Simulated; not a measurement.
A short convergence ladder for SnSeS (P3m1, 3 atoms in the cell)

```yaml
crystal:
  lattice:
    - [3.77900, 0.00000, 0.00000]
    - [-1.88950, 3.27271, 0.00000]
    - [0.00000, 0.00000, 6.39585]
  atoms:
    - { symbol: Sn, position: [0.33333, 0.66667, 0.01547] }
    - { symbol: Se, position: [0.00000, 0.00000, 0.75771] }
    - { symbol: S, position: [0.66667, 0.33333, 0.23464] }
```

Base method: LDA (PW92), default PAW files made with PBE (plane waves).

Base settings: basis.ecutwfc = 420 eV; kpoints.mp_grid.grid = 8 8 4; hamiltonian.xc = lda; hamiltonian.pseudopotentials = {kind: paw} (the program's default PAW files); scf.occupations.method = fixed.

**The width of Fermi-Dirac smearing**

In this ladder: scf.occupations.method = fermi_dirac.

The mesh stays at the base's, so the ladder's end is converged at best in this setting alone.

Only quantities that move along the ladder and can be compared are tabulated.

```tsv
scf.occupations.width	free energy less the last step's (meV/atom)	pressure (GPa)	largest difference of a force vector from the last step's (eV/Å)
1 eV	-615.59	3.46	1.283
0.5 eV	-109.92	-1.18	0.561
0.2 eV	-5.68	-3.04	0.107
0.1 eV	-0.31	-3.20	0.015
0.02 eV	0.00	-3.21	0.000
```

Widest scf.occupations.width that holds the pressure within 0.1 GPa of the last step, with all finer ones: 0.1 eV; the step before is off by 0.17 GPa.

Widest scf.occupations.width that holds the forces within 0.02 eV/Å of the last step, with all finer ones: 0.1 eV; the step before is off by 0.107 eV/Å. The last step's forces agree with those of the base run at fixed occupations, so they have reached the limit of no smearing on this mesh.

Widest scf.occupations.width that holds the free energy within 5 meV/atom of the last step, with all finer ones: 0.1 eV; the step before is off by 5.7 meV/atom.

On the base run: the starting cell comes from a database of computed structures (which also holds hypothetical and non-ambient phases and stackings), without a prior relaxation at this level. Its lattice was rescaled by up to half a per cent. One atom was moved a little off its site on purpose. In the base run, with a pressure of about -3 GPa the cell is away from its equilibrium volume at this level. The program's pressure includes its estimate of the finite-basis (Pulay) stress.

Keys are those of the program.
